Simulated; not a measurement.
Step 5 of a relaxation of a melt-quenched model of amorphous hafnia (Hf27O54). It is a model cell: composition and starting density were chosen by hand, and all elements were melted together.

```xyz
81
Lattice="10.2564 -0.0375 0.1071 -0.0375 10.0709 0.1388 0.1071 0.1388 10.5013" Properties=species:S:1:pos:R:3 pbc="T T T"
Hf     9.5118     9.9871     6.4421
Hf     3.8275     0.1682     3.2012
Hf     0.8054     5.9814     7.6461
Hf     2.6476     7.5732     1.4243
Hf     3.1861     0.5689     6.3259
Hf     6.2911     8.7212     5.9046
Hf     9.4835     3.8726     5.2973
Hf     5.6927     5.8626    10.6491
Hf    10.1929     9.1919     2.4898
Hf     4.9819     9.4773     9.1506
Hf     5.5827     2.1682     0.7139
Hf     5.9740     4.7870     5.2179
Hf     0.7639     2.4599     7.9216
Hf     9.5171     2.8964     1.4701
Hf     2.1400     1.1388     0.5697
Hf     8.0340     4.1257     8.5567
Hf     4.4997     3.0088     8.1828
Hf     4.1526     6.4849     7.7732
Hf     9.5681     6.4801     0.7013
Hf     7.3586     1.5398     3.6568
Hf     8.5064     0.5312    10.2672
Hf     1.6655     8.9239     8.8676
Hf     2.3651     5.6095     4.5176
Hf     8.9677     7.0973     4.6226
Hf     2.5235     4.6765    10.4901
Hf     6.4632     8.5340     2.3009
Hf     8.2637     7.7353     8.5035
O      6.3976     0.2941    10.3091
O      5.5389     6.8610     6.2635
O      4.8167     1.0185     7.6794
O      9.1221     2.6286     3.4776
O      4.6127     9.5921     5.2330
O      2.7387     1.1488     4.5237
O      6.9845     5.8944     8.9664
O      2.6885     2.4238     7.1639
O      2.5854     6.0484     6.4932
O      3.4468     8.8072     7.7029
O      9.9889     4.1743     7.3121
O      8.3400     8.0357     6.3796
O      3.6938     5.9032     1.0186
O      8.0566     5.2929     4.5598
O      6.3520     3.0108     9.2292
O      7.5604     3.9736     6.6898
O      4.9045     7.4835     9.4935
O      1.3438     3.0352     0.9989
O      4.2555     5.1293     4.2438
O      7.6550     0.3756     5.2686
O      8.8149    10.0737     8.3781
O      3.8489     1.5599     1.7426
O      4.3863     8.4576     2.2902
O      1.9750     9.7874     2.3112
O      6.9635     7.8958     4.1024
O      6.5015     8.8069     7.9419
O      9.4404     7.2545     2.6139
O      2.0541     7.1293     3.2569
O      5.6296     4.0087     1.1847
O      9.9611     9.1218     4.4991
O      9.4023     5.9554     9.1373
O      6.3098     2.9765     4.3654
O      9.8877     1.9378     6.2693
O      5.8776     0.5135     2.7437
O      9.2534     2.5146     9.5039
O      1.2541    10.0897     6.9906
O      1.3738     0.9439     9.2260
O      1.0283     4.1516     4.3736
O      7.6409     1.9953     1.2543
O      3.6704     2.5825    10.0249
O      2.2366     6.8478     8.9610
O      8.8443     4.6715     1.0809
O      1.5039     4.2334     8.8179
O      4.2000     4.9480     9.1788
O      0.1188     6.2454     5.6083
O      3.2384     9.5153    10.3601
O      6.7228     6.9023     1.2541
O      8.6490     8.4235    10.3278
O     10.1695     0.8244     1.0787
O      8.1967     9.6403     2.1094
O      0.7924     8.2825     0.4905
O      4.8826     4.4209     6.8476
O     10.3599     7.9389     7.9829
O      1.1562     5.8210     0.8877
```

Level of theory: PBE, scalar-relativistic without spin-orbit coupling (plane waves to 420 eV, PAW). Sampling: the zone centre alone; Fermi-Dirac width 0.02 eV; no spin polarisation.

Question: What forces act on the atoms?

Answer: 
```
atom     Fx     Fy     Fz
----  -----  -----  -----
Hf1   -0.06   0.02  -0.24
Hf2   -0.01   0.00   0.03
Hf3   -0.03  -0.03  -0.05
Hf4   -0.03   0.11   0.04
Hf5    0.01   0.03  -0.06
Hf6    0.06   0.03  -0.04
Hf7    0.08   0.08   0.00
Hf8    0.01   0.02   0.02
Hf9    0.00   0.06   0.04
Hf10   0.02   0.06   0.05
Hf11   0.00  -0.14   0.00
Hf12   0.18  -0.05   0.01
Hf13  -0.02  -0.13  -0.06
Hf14  -0.04  -0.08   0.09
Hf15  -0.06  -0.07   0.06
Hf16   0.09  -0.01  -0.05
Hf17   0.02  -0.07  -0.01
Hf18   0.12  -0.25  -0.11
Hf19   0.03   0.07   0.11
Hf20   0.08   0.02   0.01
Hf21  -0.02  -0.01   0.03
Hf22   0.01   0.11  -0.08
Hf23  -0.01  -0.06  -0.02
Hf24  -0.04   0.26  -0.05
Hf25  -0.05  -0.04   0.06
Hf26  -0.11   0.13  -0.02
Hf27  -0.03  -0.01  -0.23
O28   -0.02  -0.06   0.04
O29   -0.03  -0.08   0.04
O30    0.02   0.03   0.03
O31   -0.04   0.07  -0.02
O32   -0.01   0.04   0.01
O33    0.04  -0.04   0.02
O34   -0.04   0.02   0.07
O35   -0.01   0.07   0.05
O36   -0.04   0.09   0.00
O37   -0.09   0.03   0.05
O38   -0.04  -0.05   0.08
O39   -0.01   0.02   0.05
O40    0.00   0.03  -0.03
O41   -0.07  -0.03  -0.04
O42   -0.01  -0.02   0.01
O43   -0.07   0.02   0.01
O44    0.00  -0.05  -0.05
O45    0.05   0.05  -0.01
O46   -0.12  -0.01  -0.05
O47    0.02  -0.06   0.07
O48    0.00  -0.01   0.13
O49   -0.01   0.04  -0.05
O50    0.01  -0.02  -0.01
O51    0.03   0.04  -0.02
O52    0.04  -0.01   0.03
O53    0.04   0.01   0.04
O54    0.02  -0.09  -0.07
O55   -0.01  -0.03   0.03
O56    0.02   0.12   0.02
O57    0.00  -0.03   0.04
O58    0.01   0.02   0.00
O59   -0.07   0.04   0.00
O60    0.03   0.07   0.02
O61    0.01  -0.02  -0.05
O62   -0.01   0.08  -0.02
O63    0.02  -0.01   0.07
O64    0.02  -0.06   0.02
O65    0.09   0.01  -0.04
O66    0.02  -0.02  -0.03
O67    0.06   0.01  -0.05
O68    0.03   0.01  -0.04
O69    0.00   0.02  -0.02
O70    0.05   0.06  -0.04
O71    0.03   0.00   0.08
O72   -0.01  -0.21   0.10
O73   -0.02  -0.04  -0.02
O74   -0.02  -0.10  -0.06
O75   -0.02   0.02   0.09
O76    0.02   0.02  -0.02
O77   -0.02  -0.01  -0.09
O78    0.04  -0.03   0.01
O79   -0.16   0.12   0.04
O80    0.02  -0.11   0.05
O81    0.00  -0.01   0.00
```
(forces in eV/Å)
